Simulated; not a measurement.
# A computed series for K2S: response to strain

The parent structure is K2S in the anti-fluorite structure (space group Fm-3m, No. 225; a = 7.336 Å). Axes: x, y, z lie along the cube axes.

Strains are applied to the cell and any free atomic positions relax; under biaxial strain the out-of-plane vector relaxes too.

Computed with PBEsol (PAW; 420 eV plane waves; no SOC).

```csv
"biaxial strain, plane normal [111], relaxed out of plane (%)",out-of-plane strain (%)
-2.5,2.31
-2.08,1.91
-1.67,?
-1.25,1.13
-0.83,0.74
-0.42,0.38
0,0.00
```

Problem. Fit ε⊥ = −νε + γε² (strains in %) to the rows shown and predict the withheld row.

Solution. Least squares on the printed values gives ν = 0.88 (the biaxial Poisson response) and γ = 0.016 (largest residual 0.01 %); this predicts 1.52 %, and the run gives 1.51 %, in agreement.

No phonon test of stability was made.
